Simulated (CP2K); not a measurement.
Input and output of a self-consistent single point for a (001) slab of PbTe (cut from a parent of space group no. 225; 4 atoms in the cell) (CP2K).

Method of the run: CP2K with PBE, GPW, DZVP-MOLOPT-SR-GTH basis, GTH-PBE potentials (GTH_POTENTIALS).

The change in words: vacuum of 5 angstrom (first run: 14 Å). Reference geometry:
```xyz
4
Lattice="4.5542 0.0000 0.0000 -4.5542 4.5542 0.0000 0.0000 0.0000 17.2203" Properties=species:S:1:pos:R:3 pbc="T T T"
Pb     0.0000     0.0000    10.2203
Pb    -2.2771     2.2771     7.0000
Te    -2.2771     2.2771    10.2203
Te     0.0000     0.0000     7.0000
```

Reference input (self-consistent single point, DFT PBE, GPW, DZVP-MOLOPT-SR-GTH basis, GTH-PBE potentials (GTH_POTENTIALS)): CUTOFF = 400 Ry; REL_CUTOFF = 60 Ry; SMEAR/METHOD = FERMI_DIRAC; ELECTRONIC_TEMPERATURE = 580.23 K; KPOINTS/SCHEME = MONKHORST-PACK 4 4 1; GAMMA_CENTERED = T; XC_FUNCTIONAL = PBE; Pb/BASIS_SET = DZVP-MOLOPT-SR-GTH-q4; Pb/POTENTIAL = GTH-PBE-q4; Te/BASIS_SET = DZVP-MOLOPT-SR-GTH-q6; Te/POTENTIAL = GTH-PBE-q6; METHOD = GPW. This run's input differs from it in these lines:

```diff
@@ -66,3 +66,3 @@
       B -4.55420600 4.55420600 0.00000000
-      C 0.00000000 0.00000000 17.22030600
+      C 0.00000000 0.00000000 8.22030100
       PERIODIC XYZ
@@ -70,6 +70,6 @@
     &COORD
-      Pb       0.00000000     0.00000000    10.22030327
-      Pb      -2.27710300     2.27710300     7.00000273
-      Te      -2.27710300     2.27710300    10.22030327
-      Te       0.00000000     0.00000000     7.00000273
+      Pb       0.00000000     0.00000000     5.72030196
+      Pb      -2.27710300     2.27710300     2.49999904
+      Te      -2.27710300     2.27710300     5.72030196
+      Te       0.00000000     0.00000000     2.49999904
     &END COORD
```

The program printed (abridged):

```
 SCF WAVEFUNCTION OPTIMIZATION

  Step     Update method      Time    Convergence         Total energy    Change
     1 NoMix/Diag. 0.20E+00      -     2.06105256       -23.4975880960 -2.35E+01
     2 Broy./Diag. 0.20E+00      -     0.01667990       -23.3250104321  1.73E-01
     3 Broy./Diag. 0.20E+00      -     0.12605418       -23.3693349999 -4.43E-02
     4 Broy./Diag. 0.20E+00      -     0.00543295       -23.6001003505 -2.31E-01
     5 Broy./Diag. 0.20E+00      -     0.00847812       -23.5601787295  3.99E-02
     6 Broy./Diag. 0.20E+00      -     0.00149736       -23.5656187391 -5.44E-03
   [... 12 lines left out ...]
    19 Broy./Diag. 0.20E+00      -     0.00000165       -23.5301812295 -1.41E-05
    20 Broy./Diag. 0.20E+00      -     0.00000029       -23.5301835052 -2.28E-06
    21 Broy./Diag. 0.20E+00      -     0.00000050       -23.5301839718 -4.67E-07
    22 Broy./Diag. 0.20E+00      -     0.00000006       -23.5301844630 -4.91E-07
  *** SCF run converged in    22 steps ***

  Overlap energy of the core charge distribution:               0.00000000002169
  Self energy of the core charge distribution:                -49.94185139491211
  Core Hamiltonian energy:                                     10.01772192054129
  Hartree energy:                                              21.95761164097255
  Exchange-correlation energy:                                 -5.56366662501469
  Electronic entropic energy:                                  -0.00000000461456
  Fermi energy:                                                 0.09265963944416

  Total energy:                                               -23.53018446300583
  Total energy (extrapolated to T->0):                        -23.53018446069856

   [... lines left out ...]

 STRESS| Analytical stress tensor [bar]
 STRESS|                        x                   y                   z
 STRESS|      x        2.67264776919E+04   8.51654800388E-03  -1.29542189098E-10
 STRESS|      y        8.51654800388E-03   2.67264978288E+04   3.45978991770E-11
 STRESS|      z       -1.29542189098E-10   3.45978991770E-11  -6.72337477896E+04
 STRESS| 1/3 Trace                                            -4.59359075630E+03
```

The run converged in 22 iterations. Against the reference run the free energy drops by 127 meV/atom, the largest force goes from 0.630 to 0.312 eV/Å and the gap on the mesh goes from 1.369 to 1.583 eV.

The starting cell has typed, rounded lattice constants, without a prior relaxation at this level. The slab is cut from that crystal, and its faces are unrelaxed. Its lattice was rescaled by up to half a per cent. Spin-orbit coupling is off. Spin polarisation is off, though cut faces can carry moments; a gap of a slab can lie between surface states. Values carry the incompleteness of an atom-centred basis.
